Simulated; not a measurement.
Effect of isotropic strain −0.61 % on hypothetical rock salt ZnSe

Base system: ZnSe in the rock salt structure (space group Fm-3m, No. 225; a = 5.271 Å; a hypothetical phase, not in the database extracts checked; relaxed with 0.1 eV smearing).

The change: the cell is scaled by 0.9939 in all directions, atoms relaxed at fixed cell.

Level of theory: PBEsol, scalar-relativistic without spin-orbit coupling. Γ-centred 19×19×19 mesh, Fermi–Dirac width 0.1 eV.

The volume per atom decreases by 0.333 Å³ (18.31 Å³ → 17.97 Å³) and the space group is still Fm-3m (No. 225). The shortest interatomic distance drops by 1.61 pm (263.6 pm → 261.9 pm) and the energy grows by 1.6 meV/atom. The pressure goes from zero to 1.6 GPa and the band gap remains zero.

Whether these cells are dynamically stable was not tested. The base started in Pnma and relaxed to Fm-3m at this level. The final runs are not spin-polarised.
